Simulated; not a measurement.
Cell and atoms of amorphous Ge26Se26:

```xyz
52
Lattice="10.9899 0.0000 0.0000 0.0000 10.9899 0.0000 0.0000 0.0000 10.9899" Properties=species:S:1:pos:R:3 pbc="T T T"
Ge     0.2214     1.1698     1.5657
Ge     1.4011     0.8355     5.3716
Ge     8.1169     4.0257     2.7981
Ge     6.9069     7.7997     3.3879
Ge     5.5665     0.4287     7.3266
Ge     8.5220     3.7733     6.3289
Ge     4.6844     4.1097     5.8673
Ge     0.8129     4.3002     3.1364
Ge     2.4813     7.9616     7.8012
Ge     4.2604     0.5969     3.5242
Ge    10.1351     2.8916     9.9552
Ge     9.9213    10.9214     8.2244
Ge    10.5352     7.4975     3.2005
Ge     3.9324     4.1645     1.7789
Ge     1.8153     4.4676     7.2648
Ge     8.1677     5.6852    10.5954
Ge     9.8224     9.5877    10.5020
Ge     3.5092     0.8330    10.5102
Ge     6.6609    10.5153     0.1771
Ge     1.1392     6.0234    10.5217
Ge     4.4829     7.5123     0.4216
Ge     2.7520     7.8396     4.2411
Ge     6.1656     3.2393     9.7388
Ge     8.8800     7.3551     7.2329
Ge     5.4257     7.4567     7.0039
Ge     8.6750    10.8040     4.6281
Se     8.9639     9.3712     2.5157
Se     7.2126     9.1575     6.1189
Se     5.1713     9.4242     1.9875
Se    10.6990     9.9489     5.9718
Se     4.9122     9.9392     9.3504
Se     6.6636     2.8925     4.7494
Se    10.5999     4.9969     8.5512
Se    10.1068     5.9543     1.2068
Se     4.8959     6.4462     4.7559
Se     2.6356     6.5713     1.9287
Se     8.0313     8.0449     9.6427
Se     7.0386     5.4854     7.6071
Se     1.1791     6.6284     5.9734
Se     1.6325     3.2259     0.8078
Se     0.7642     1.4601     8.6089
Se     1.0585     8.5579     9.9422
Se     6.3796     6.0139     1.4344
Se     5.6607     1.8242     0.8154
Se     3.3977     5.7667     8.8078
Se     8.7799     5.9467     4.3825
Se     1.8348    10.7675     2.9898
Se     3.6690    10.4322     5.7862
Se    10.1823     2.3302     3.6360
Se     3.1137     3.1960     4.0145
Se     8.1106     1.8866     8.4081
Se     4.1193     2.3701     8.5305
```

The numbers are results of PBE-D3(BJ), scalar-relativistic without spin-orbit coupling, PAW (unnamed code default set, large-core Se) (plane waves to 420 eV), not measurements.

Preparation: random packing, an ab initio melt and quench, and a relaxation. It is a model cell: composition and starting density were chosen by hand, and all elements were melted together. The geometry includes D3(BJ) dispersion. Its density started from a set value of 5.07 and ended at 4.93 g/cm³. The simulated quench (nominally 40 K/ps over its main leg) is rapid and tends to freeze in more defects than a deposited or slowly cooled glass has. One small periodic cell is one sample of the glass; other quenches scatter about these values. The volume was free in the relaxation, at fixed shape. On a 2×2×2 Γ-centred mesh force components of up to 0.14 eV/Å stay, since the relaxation ran on one k-point at (1/4, 1/4, 1/4).

Bonds are counted up to Ge-Ge 2.85 Å, Ge-Se 2.94 Å, Se-Se 2.76 Å.

Task: Give the coordination numbers, mean bond lengths and angles.

Result: 
```yaml
Mean coordination of Ge: 3.27 (21 with 3, 3 with 4, 2 with 5)
Mean coordination of Se: 3.19 (1 with 2, 19 with 3, 6 with 4)
Mean Ge-Se bond: 2.637 Å (spread 0.093 Å, 83 counted)
Mean Ge-Ge bond: 2.641 Å (spread 0.000 Å, 1 counted)
Bond angle at Ge: mean 98.2°, spread 19.3°
Bond angle at Se: mean 102.4°, spread 18.9°
```

Task: Which atoms depart from the most common coordination of their element?

Result: Ge4 has 5 (Se43 2.70 Å, Se27 2.73 Å, Se29 2.76 Å, Se35 2.78 Å, Se46 2.82 Å); Ge6 has 4 (Se32 2.59 Å, Se38 2.60 Å, Se51 2.84 Å, Se46 2.93 Å); Ge10 has 4 (Se48 2.61 Å, Se47 2.62 Å, Se29 2.81 Å, Se50 2.88 Å); Ge12 has 4 (Se41 2.42 Å, Se30 2.57 Å, Ge17 2.64 Å, Se51 2.67 Å); Ge20 has 5 (Se42 2.60 Å, Se34 2.63 Å, Se33 2.70 Å, Se45 2.85 Å, Se36 2.88 Å); Se29 has 4 (Ge21 2.57 Å, Ge19 2.59 Å, Ge4 2.76 Å, Ge10 2.81 Å); Se35 has 4 (Ge25 2.52 Å, Ge7 2.60 Å, Ge22 2.61 Å, Ge4 2.78 Å); Se36 has 4 (Ge21 2.56 Å, Ge22 2.64 Å, Ge14 2.74 Å, Ge20 2.88 Å); Se41 has 2 (Ge12 2.42 Å, Ge11 2.55 Å); Se46 has 4 (Ge3 2.58 Å, Ge13 2.62 Å, Ge4 2.82 Å, Ge6 2.93 Å); Se50 has 4 (Ge14 2.57 Å, Ge7 2.60 Å, Ge8 2.70 Å, Ge10 2.88 Å); Se51 has 4 (Ge12 2.67 Å, Ge23 2.72 Å, Ge11 2.74 Å, Ge6 2.84 Å).
